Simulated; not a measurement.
Cell and atoms of liquid or glassy (it is in mid-quench) Ge-Sb-Te (Ge16Sb32Te64): The frame is taken from the quench, at a set temperature of 797 K (mean kinetic temperature of the ramp that ends there 821 K), run with the CHGNet potential and a short-range wall. The volume is set by the preparation, not predicted. It is a model cell: composition and starting density were chosen by hand, and all elements were melted together. Levels lie close to the Fermi energy in this frame, and no moments were tried. The stretch lasted under a few ps.

```
GeSb2Te4
1.0
   15.62117     0.00000     0.00000
    0.00000    15.62117     0.00000
    0.00000     0.00000    15.62117
Ge Sb Te
16 32 64
Direct
  0.54893   0.63815   0.68919
  0.56842   0.08232   0.42459
  0.92322   0.16168   0.04481
  0.44677   0.66521   0.90432
  0.55797   0.32688   0.85892
  0.04723   0.85476   0.90810
  0.48409   0.19083   0.58448
  0.29758   0.20270   0.91205
  0.75455   0.35331   0.38071
  0.64161   0.90150   0.24676
  0.98857   0.41331   0.97341
  0.82983   0.92773   0.05274
  0.15594   0.01641   0.62577
  0.01582   0.44483   0.34504
  0.18134   0.37279   0.79833
  0.87119   0.51606   0.96960
  0.14580   0.09123   0.89314
  0.22235   0.52846   0.70706
  0.93306   0.17192   0.65333
  0.54071   0.29796   0.04170
  0.63580   0.57500   0.18660
  0.64178   0.92388   0.90758
  0.79183   0.66585   0.43217
  0.45512   0.45312   0.36626
  0.34782   0.34719   0.79942
  0.60824   0.11786   0.12345
  0.20647   0.12949   0.73356
  0.06057   0.58382   0.77560
  0.30992   0.99379   0.48812
  0.67250   0.75447   0.03077
  0.37884   0.33515   0.61776
  0.68456   0.85311   0.56872
  0.75487   0.47453   0.80930
  0.31259   0.80454   0.50544
  0.38282   0.82498   0.94227
  0.36385   0.60277   0.20520
  0.00385   0.75042   0.63335
  0.07499   0.53467   0.19326
  0.85770   0.76249   0.09445
  0.10743   0.35607   0.15390
  0.15347   0.58498   0.94797
  0.95963   0.38853   0.58006
  0.13929   0.08380   0.30267
  0.36789   0.83104   0.21456
  0.72150   0.14416   0.55970
  0.37948   0.26332   0.37246
  0.08179   0.84270   0.19593
  0.14164   0.64260   0.31914
  0.86721   0.25003   0.46193
  0.88116   0.53948   0.57314
  0.82037   0.67135   0.88489
  0.00306   0.42261   0.76547
  0.43725   0.69963   0.59992
  0.79902   0.57842   0.10708
  0.37441   0.49446   0.52893
  0.13878   0.89163   0.36878
  0.24626   0.70715   0.04826
  0.03641   0.22740   0.92597
  0.80827   0.00438   0.49949
  0.82623   0.93054   0.88160
  0.60015   0.45080   0.73111
  0.72497   0.03276   0.32831
  0.84838   0.50074   0.33737
  0.98376   0.71166   0.36597
  0.21645   0.92979   0.92737
  0.97174   0.95404   0.29135
  0.77160   0.79231   0.25810
  0.83459   0.77328   0.71784
  0.88389   0.11315   0.80518
  0.42551   0.49445   0.06656
  0.30380   0.91723   0.66078
  0.60979   0.46051   0.02633
  0.32621   0.10290   0.28978
  0.00843   0.01459   0.05774
  0.11564   0.29749   0.33784
  0.58298   0.17758   0.72462
  0.63941   0.16323   0.96445
  0.97799   0.91073   0.55178
  0.52016   0.70265   0.17603
  0.68911   0.66524   0.59186
  0.60751   0.63635   0.90913
  0.53767   0.21498   0.30126
  0.55585   0.32148   0.48498
  0.05653   0.25146   0.55529
  0.55738   0.86711   0.41226
  0.03791   0.00007   0.73517
  0.13010   0.79368   0.77022
  0.46812   0.99453   0.25019
  0.77227   0.28464   0.68241
  0.78705   0.25842   0.23786
  0.43419   0.15345   0.01519
  0.48894   0.00991   0.56973
  0.31131   0.17414   0.56050
  0.46802   0.92422   0.06085
  0.39273   0.50054   0.87620
  0.09369   0.50780   0.56658
  0.22615   0.92539   0.12947
  0.64183   0.56207   0.38553
  0.02681   0.70291   0.01480
  0.16193   0.70388   0.53557
  0.33739   0.66965   0.76912
  0.91488   0.35641   0.12116
  0.75148   0.33549   0.91779
  0.39358   0.34021   0.12510
  0.50641   0.85232   0.80554
  0.05873   0.15911   0.16459
  0.39966   0.11775   0.80902
  0.25374   0.48748   0.30444
  0.38854   0.70469   0.36716
  0.78404   0.06504   0.15729
  0.66807   0.95897   0.72495
  0.19534   0.40559   0.96743
```

All values below come from PBE, scalar-relativistic without spin-orbit coupling, PAW (unnamed code default set, large-core Te) (plane waves to 420 eV). Sampling: the zone centre alone; Fermi-Dirac width 0.1 eV; no spin polarisation. One k-point is coarse where levels lie close to the Fermi energy, as here: forces can move by some tenths of an eV/Å on a denser mesh.

**Question.** What static pressure (without the ions' kinetic part) does the frame have on this sampling and cutoff?

**Answer.** 2.53 GPa

**Question.** Which atoms bear the largest forces, and how large is the r.m.s. force component?

**Answer.** Te84 (3.15 eV/Å along [0.90, -0.39, -0.17]), Te77 (3.05 eV/Å along [0.51, -0.25, -0.82]), Te50 (2.69 eV/Å along [-0.53, 0.84, -0.12]), Ge1 (2.43 eV/Å along [0.68, -0.33, 0.65]), Te104 (2.33 eV/Å along [-0.76, -0.24, 0.60]), Ge13 (2.10 eV/Å along [0.41, -0.35, -0.84]), Sb27 (1.95 eV/Å along [0.68, 0.71, -0.16]), Te69 (1.90 eV/Å along [-0.27, -0.23, 0.93]). The r.m.s. component is 0.60 eV/Å.
